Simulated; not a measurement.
## Worked sum: energy change on adding 8 O to slab B from O2 (gas)

Consider the energy change on adding 8 O to slab B from O2 (gas). Reaction: cell B + 4 O2 (gas) → cell A. The sign is products less reactants.

A: a slab of P (black phosphorus, Cmce) cut along (010), 72 atoms, rectangular cell of 8.32 × 13.29 Å (110.6 Å²), symmetry Pm within 0.02 Å, 8.2 Å thick under 16 Å of vacuum, in-plane vectors held at the crystal's; planes from bottom to top: P16 × 4 | O8, its two faces unlike (dipole correction applied), in two layers with no bond between them; added, foreign or displaced atoms, above the top plane: eight times O bound to 1 P at 1.53 Å; against B it holds 8 O more, on a cell with 16 atoms a plane. Spin state of A with PBE: run without spin.

B: a slab of P (black phosphorus, Cmce) cut along (010), 64 atoms, rectangular cell of 8.32 × 13.29 Å (110.6 Å²), symmetry Pbcm within 0.02 Å, 7.2 Å thick under 16 Å of vacuum, in-plane vectors held at the crystal's; planes from bottom to top: P16 × 4, in two layers with no bond between them; all atoms within 0.5 Å of the crystal's sites, so no reconstruction; spin state with PBE: run without spin.

The program with PAW potentials; structures come from PBE+D3(BJ) relaxations, nuclei static, no net charge. The program runs with its PAW set soft_1. Other levels take these structures. The lattices are those relaxed with PBE+D3(BJ), so at other levels the solids can be strained, which adds to the spread. Larger cells are relaxed from a start prepared with the learned potential CHGNet, on a coarser mesh till forces fall under 0.03 eV/Å, which some starts already meet. Space groups of crystals are read within 0.01 Å. Cell A has symmetry Pm within 0.02 Å and got no random move, so less symmetric positions, which may lie lower, weren't tried.

Total energies of the cells in eV, at zero smearing width. They compare only within one column; the weights balance every element.

| cell | atoms | weight | PBE+D3(BJ) | PBEsol |
|---|---|---|---|---|
| A: P(010) slab with 8 O | 72 | +1 | -52916.43127 | -51842.06001 |
| B: P(010) slab | 64 | −1 | -48381.70271 | -47360.26605 |
| O2 (gas) | 2 | −4 | -1129.95795 | -1116.58054 |

PBE+D3(BJ): (-52916.43127) − (-48381.70271) − 4 × (-1129.95795) = -14.897 eV.

PBEsol: (-51842.06001) − (-47360.26605) − 4 × (-1116.58054) = -15.472 eV.

What follows from the PBE+D3(BJ) value: Per mole of the reaction as written, -14.897 eV × 96.485 = -1437.3 kJ.
